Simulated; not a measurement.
Start of a relaxation of ZrO2 (monoclinic (baddeleyite) start, 24-atom cell) (held in this type by symmetry, stable or not):

```
CELL_PARAMETERS angstrom
     10.23464     0.00000    -1.73106
      0.00000     5.24000     0.00000
      0.00000     0.00000     5.38000
ATOMIC_POSITIONS crystal
  Zr 0.13775 0.46030 0.70800
  Zr 0.63775 0.46030 0.70800
  Zr 0.36225 0.53970 0.29200
  Zr 0.86225 0.53970 0.29200
  Zr 0.36225 0.96030 0.79200
  Zr 0.86225 0.96030 0.79200
  Zr 0.13775 0.03970 0.20800
  Zr 0.63775 0.03970 0.20800
  O  0.03695 0.16820 0.84660
  O  0.53695 0.16820 0.84660
  O  0.46305 0.83180 0.15340
  O  0.96305 0.83180 0.15340
  O  0.46305 0.66820 0.65340
  O  0.96305 0.66820 0.65340
  O  0.03695 0.33180 0.34660
  O  0.53695 0.33180 0.34660
  O  0.22445 0.74180 0.98000
  O  0.72445 0.74180 0.98000
  O  0.27555 0.25820 0.02000
  O  0.77555 0.25820 0.02000
  O  0.27555 0.24180 0.52000
  O  0.77555 0.24180 0.52000
  O  0.22445 0.75820 0.48000
  O  0.72445 0.75820 0.48000
```

Calculation: PBE (plane waves to 420 eV, PAW). Spin–orbit coupling is left out. Its k-point mesh 2×4×4, Fermi–Dirac width 0.01 eV.

Held fixed: nothing of the cell; free forces relaxed under 0.03 eV/Å.

What does it relax into, and how much energy is released?

The energy falls by 0.070 eV, and the end has space group P2_1/c, which the start had and the run cannot lower.

```
CELL_PARAMETERS angstrom
     10.23566     0.00000    -1.73790
      0.00000     5.24145     0.00000
     -0.00396     0.00000     5.37788
ATOMIC_POSITIONS crystal
  Zr 0.13785 0.45623 0.70994
  Zr 0.63785 0.45623 0.70994
  Zr 0.36215 0.54377 0.29006
  Zr 0.86215 0.54377 0.29006
  Zr 0.36215 0.95623 0.79006
  Zr 0.86215 0.95623 0.79006
  Zr 0.13785 0.04377 0.20994
  Zr 0.63785 0.04377 0.20994
  O  0.03239 0.17389 0.85011
  O  0.53239 0.17389 0.85011
  O  0.46761 0.82611 0.14989
  O  0.96761 0.82611 0.14989
  O  0.46761 0.67389 0.64989
  O  0.96761 0.67389 0.64989
  O  0.03239 0.32611 0.35011
  O  0.53239 0.32611 0.35011
  O  0.22560 0.74329 0.97557
  O  0.72560 0.74329 0.97557
  O  0.27440 0.25671 0.02443
  O  0.77440 0.25671 0.02443
  O  0.27440 0.24329 0.52443
  O  0.77440 0.24329 0.52443
  O  0.22560 0.75671 0.47557
  O  0.72560 0.75671 0.47557
```
